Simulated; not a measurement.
## (MgS)14/(MgSe)6 zinc blende (001) superlattice on MgS (MgS and MgSe held in this type, which need not be the stable form)

A (001) superlattice of 14 double layers of MgS and 6 of MgSe (both in the zinc blende type), in-plane lattice that of MgS; the cell holds Mg20S14Se6 (MgS and MgSe held in this type, which need not be the stable form). Offsets are the edge of MgSe less that of MgS.

Values marked by level come from PBE (plane waves to 420 eV, PAW); HSE06 (plane waves to 420 eV, PAW); HSE06 with spin-orbit coupling (plane waves to 420 eV, PAW). Geometries and values that name no level are of the first. Values not marked SOC have no spin–orbit coupling; PBE gaps are too small against experiment. Its k-point mesh 6×6×1, Fermi–Dirac width 0.01 eV. HSE06 ran on meshes of its own (4×4×1, 5×5×4, 5×5×3); its edges and gaps are taken over the mesh and over extra points off it, mostly where PBE has its edges.

- period = 59.00 Å
- in-plane lattice vector = 4.029 Å
- strain of bulk MgSe held on this lattice, in plane and along the normal = -4.95 %, then +6.15 %
- PBE gap of the superlattice over the mesh and listed points off it = 2.64 eV
- HSE06 gap of the superlattice over the mesh and listed points off it = 3.60 eV
- HSE06+SOC gap of the superlattice over the mesh and listed points off it = 3.49 eV
- valence offset, MgSe less MgS (PBE) = +0.69 eV
- valence offset, MgSe less MgS (HSE06 edges on the PBE line-up) = +0.77 eV

```xyz
40
Lattice="4.0292 0.0000 0.0000 0.0000 4.0292 0.0000 0.0000 0.0000 58.9959" Properties=species:S:1:pos:R:3 pbc="T T T"
Mg     0.0000     0.0000     0.1458
S      2.0146     0.0000     1.5749
Mg     2.0146     2.0146     2.9995
S      0.0000     2.0146     4.4222
Mg     0.0000     0.0000     5.8459
S      2.0146     0.0000     7.2703
Mg     2.0146     2.0146     8.6953
S      0.0000     2.0146    10.1208
Mg     0.0000     0.0000    11.5468
S      2.0146     0.0000    12.9732
Mg     2.0146     2.0146    14.3999
S      0.0000     2.0146    15.8269
Mg     0.0000     0.0000    17.2541
S      2.0146     0.0000    18.6814
Mg     2.0146     2.0146    20.1088
S      0.0000     2.0146    21.5362
Mg     0.0000     0.0000    22.9635
S      2.0146     0.0000    24.3907
Mg     2.0146     2.0146    25.8177
S      0.0000     2.0146    27.2444
Mg     0.0000     0.0000    28.6708
S      2.0146     0.0000    30.0968
Mg     2.0146     2.0146    31.5222
S      0.0000     2.0146    32.9473
Mg     0.0000     0.0000    34.3717
S      2.0146     0.0000    35.7954
Mg     2.0146     2.0146    37.2181
S      0.0000     2.0146    38.6426
Mg     0.0000     0.0000    40.0718
Se     2.0146     0.0000    41.6565
Mg     2.0146     2.0146    43.2439
Se     0.0000     2.0146    44.8343
Mg     0.0000     0.0000    46.4249
Se     2.0146     0.0000    48.0158
Mg     2.0146     2.0146    49.6067
Se     0.0000     2.0146    51.1977
Mg     0.0000     0.0000    52.7886
Se     2.0146     0.0000    54.3791
Mg     2.0146     2.0146    55.9695
Se     0.0000     2.0146    57.5570
```
